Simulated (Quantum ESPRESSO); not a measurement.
Density of states of AlN (P6_3mc, 8 atoms in the cell).

```
CELL_PARAMETERS angstrom
      3.22539     0.00000     0.00000
     -1.61270     2.79327     0.00000
      0.00000     0.00000    10.55912
ATOMIC_POSITIONS crystal
  Al 0.00000 0.00000 0.00000
  Al 0.00000 0.00000 0.50000
  Al 0.66667 0.33333 0.75018
  Al 0.33333 0.66667 0.25018
  N  0.00000 0.00000 0.81216
  N  0.00000 0.00000 0.31216
  N  0.66667 0.33333 0.56329
  N  0.33333 0.66667 0.06329
```

Computed with PBE, GBRV 1.5 ultrasoft (PBE) pseudopotentials (plane waves; Quantum ESPRESSO).

SCF settings: ecutwfc = 40 Ry; ecutrho = 200 Ry; occupations = smearing; smearing = fd; degauss = 0.0036749 Ry; potentials = {Al: al_pbe_v1.uspp.F.UPF, N: n_pbe_v1.2.uspp.F.UPF}; K_POINTS = automatic 12 12 3 0 0 0; conv_thr = 1e-08 Ry; mixing_beta = 0.7. Keys of the DOS step: nscf.calculation = nscf; nscf.verbosity = high; nscf.occupations = tetrahedra_opt; nscf.nbnd = 26; nscf.startingwfc = random; nscf.diago_thr_init = 1e-06; nscf.diagonalization = cg; nscf.K_POINTS = automatic 24 24 6 0 0 0; dos.x.fildos = dos.dat; dos.x.Emin = -15 eV; dos.x.Emax = 30 eV; dos.x.DeltaE = 0.05 eV; dos.x.ngauss = 1; dos.x.degauss = 0.02 Ry.

The starting cell was generated: these elements placed on a structure prototype, without a prior relaxation; it need not be a known phase or ordering of this composition. Its lattice was rescaled by a random factor within 2.5 % of one.

Total DOS (both spins), as means of the tabulated values in each energy bin; the zero is the program's Fermi level or highest filled level, and the curve is cut to this window:

(E (eV), states/eV/cell): (-7.80, 0.00); (-7.40, 0.00); (-7.00, 0.03); (-6.60, 1.05); (-6.20, 3.00); (-5.80, 6.09); (-5.40, 5.20); (-5.00, 2.06); (-4.60, 2.57); (-4.20, 3.15); (-3.80, 3.95); (-3.40, 4.85); (-3.00, 6.21); (-2.60, 7.09); (-2.20, 8.76); (-1.80, 5.11); (-1.40, 1.17); (-1.00, -0.05); (-0.60, 0.00); (-0.20, 0.00); (0.20, 0.00); (0.60, 0.00); (1.00, 0.00); (1.40, 0.00); (1.80, 0.03); (2.20, 0.09); (2.60, 0.46); (3.00, 1.23); (3.40, 1.97); (3.80, 3.29); (4.20, 2.88); (4.60, 2.07)

The slightly negative value near the valence band edge is an artefact of the Methfessel-Paxton broadening (ngauss = 1), not a real density of states.

The gap on the 24 × 24 × 6 mesh of the DOS step is 3.11 eV.
